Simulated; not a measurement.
How far a parabola holds: energy against volume of cubic perovskite BaZrO3

System: cubic perovskite BaZrO3. Method: r²SCAN (plane waves, PAW). Settings: plane-wave cutoff 560 eV, 8×8×8 k mesh, Fermi–Dirac smearing 0.01 eV, scalar-relativistic PAW data made under PBE. The cell has no free parameter but its volume, all volumes share cutoff and mesh, and the runs aren't spin-polarised. Energies are free energies at the run's smearing, counted from the lowest row; static lattice.

```csv
V (Å³/atom),E (meV/atom)
14.276,13.06
14.574,3.15
14.871,0.00
15.168,2.91
15.466,11.30
15.763,?
```

The 5 complete rows are fitted with a parabola, E against V. With u = V - 14.9, the rows have u = -0.6240, -0.3260, -0.0290, 0.2680, 0.5660. Least squares gives E = -0.011 + 0.731·u + 34.412·u². Residuals (row less fit): 0.128, -0.258, 0.003, 0.253, -0.127; standard error 0.286 (degrees of freedom: 2). The fitted curve has its minimum at V = 14.9, where E = -0.01. Its curvature is d²E/dV² = 2 × 34.412 meV/Å⁶, so B = V0·d²E/dV² × 0.1602 = 164 GPa.

### Question
What does the fit predict for E at V = 15.763, and how far is the calculated value from it?

### Answer
u = 0.8630, so E = -0.011 + 0.731 × 0.8630 + 34.412 × 0.8630² = 26.249 meV/atom. The calculation gives 24.57 meV/atom, 1.679 meV/atom below the prediction (6.8 % of the range of E in the table). The row lies outside the fitted rows, so this is an extrapolation. From the scatter of the fitted rows alone, a prediction at this place has a standard error of 0.675 meV/atom, so the miss is 2.5 times that.

The residuals are curvature that a parabola lacks, not noise. A solid that stiffens under compression and softens on expansion lies above the parabola at the compressed end and under it at the expanded end, as this row does. A third-order Birch-Murnaghan fit to the whole scan has B0 = 163 GPa. Only scans are tabulated whose curvature falls smoothly with volume, and where the parabola meets the shown rows within 5 % of their range and misses the end by 0.1 meV or more.

Measured, for comparison: bulk modulus 189 GPa (temperature not stated, not corrected to a static lattice; as tabulated in Sepliarsky et al. (2023), arXiv:2212.03924). Computed less measured: bulk modulus -14 %. Measured bulk moduli of BaZrO3 scatter widely, and others lie well below this one, so the difference doesn't show that r²SCAN makes the crystal too soft.

Note: all points are single-point runs held in the cubic structure, which can be a saddle point above a distorted one.

Spin–orbit coupling is not included.
